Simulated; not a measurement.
CsPbCl3 under load (five-atom perovskite cell without octahedral tilts, cubic before loading, space group R-3m under it), PBEsol with spin-orbit coupling, rigid bands run with an electronic-structure code. Condition of this run: uniaxial stress along [111] of 2 GPa (compression positive) (the target of the relaxation). Band gap 0.46 eV, N_c = 1.29e18 cm⁻³ and N_v = 1.09e18 cm⁻³ at 300 K, conductivity masses of 0.156 mₑ (electrons) and 0.134 mₑ (holes). Take k_BT = 0.02585 eV.

Task: What built-in voltage has an abrupt junction with N_A = 1e16 and N_D = 1e17 cm⁻³, all dopants ionised?

Result: V_bi = E_g/e − (k_BT/e) ln(N_c N_v/(N_A N_D)) = 0.46 − 0.02585 × 7.25 = 0.27 V, for the computed gap.

Task: Find the intrinsic carrier density and the intrinsic Fermi level.

Result: n_i = √(N_c N_v) exp(−E_g/2k_BT) = 1.19e18 × exp(−8.90) = 1.6e14 cm⁻³. The level lies (k_BT/2) ln(N_v/N_c) = -2 meV from mid-gap (positive towards the conduction band). Each 0.1 eV added to the gap lowers n_i by a factor of 6.9.

Task: What thermal injection velocity √(2k_BT/πm) limits a ballistic channel?

Result: 1.36e7 cm/s for electrons and 1.47e7 cm/s for holes, a ratio of √(m_h/m_e) = 0.927, for dilute carriers.

Rigid bands with the computed gap, which at this level is far below the measured gap of CsPbCl3: the real material has a much larger built-in voltage and an intrinsic density lower by many orders of magnitude. The masses take one relaxation time for all states.
